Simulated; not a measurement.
High-frequency dielectric constant of antifluorite Be2C at several levels of theory

No measured value is used here.

```csv
level (code),value,cell (Å³/atom)
LDA,___,6.48
PBE,6.98 ± 0.02,6.76
PBEsol,6.98 ± 0.02,6.67
```

Question: Fill in the missing entries.

Answer: 
- LDA, value: 6.84 ± 0.02

A ± on a computed value is a rough bar: the spread of its extrapolation, a floor set from checks against published values, or a statistical error. Each level is taken at its own relaxed cell. The program's density-functional and Hartree–Fock values are scalar-relativistic unless marked +SOC, with PAW data made under PBE.
